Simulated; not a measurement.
The band gap in a series of structures.

Cell A: MgF2 (rutile, P4₂/mnm), 6 atoms in the cell, k-point mesh 12×8×8 on the run's own vectors.
```
MgF2
1.0
    0.00000     0.00000     3.09298
    4.69757     0.00000     0.00000
    0.00000     4.69757     0.00000
Mg F
2 4
Direct
  0.50000   0.50000   0.50000
  0.00000   0.00000   0.00000
  0.00000   0.69644   0.69644
  0.00000   0.30356   0.30356
  0.50000   0.80356   0.19644
  0.50000   0.19644   0.80356
```

Cell B: a sheet of composition MgF2, 3 atoms, hexagonal cell of 3.11 Å (8.4 Å²), symmetry P-3m1, 1.9 Å thick under 16 Å of vacuum, in-plane vectors relaxed; planes from bottom to top: F | Mg | F; a model cell; spin state with PBE: run without spin, k-point mesh 18×18×1.
```yaml
crystal:
  lattice:
    - [3.10999, 0.00000, 0.00000]
    - [-1.55499, 2.69333, 0.00000]
    - [0.00000, 0.00000, 18.38058]
  atoms:
    - { symbol: Mg, position: [0.00000, 0.00000, 0.50000] }
    - { symbol: F, position: [0.33333, 0.66667, 0.55126] }
    - { symbol: F, position: [0.66667, 0.33333, 0.44874] }
```

Plane-wave PAW calculations with the program, its default PAW set, cutoff 420 eV, 500 eV for r2SCAN. The structures are at rest with PBE; other levels are single points on them. Neutral cells; Fermi-Dirac smearing of at most 0.05 eV in the solids, energies taken to zero width. The lattices are those relaxed with PBE, so at other levels the solids can be strained, which adds to the spread. Cells are local rest points, mostly with their start's symmetry. A dispersion term ran beside these levels; it doesn't touch the electrons. Gaps are highest filled to lowest empty Kohn-Sham level on the run's k-point mesh, states of defects and surfaces included; edges off the mesh make the true gap smaller, and under 0.08 eV counts as none.

Question: Predict the band gap (eV) of each cell with r2SCAN.

Answer: 
```tsv
cell	r2SCAN
A	7.74 (direct)
B	8.46
```

With r2SCAN the value of B exceeds that of A by 0.72 eV.

Question: Does the picture change with the functional?

Answer: 
| cell | PBE |
|---|---|
| A | 6.84 (direct) |
| B | 7.44 |

With PBE the value of B exceeds that of A by 0.6 eV.
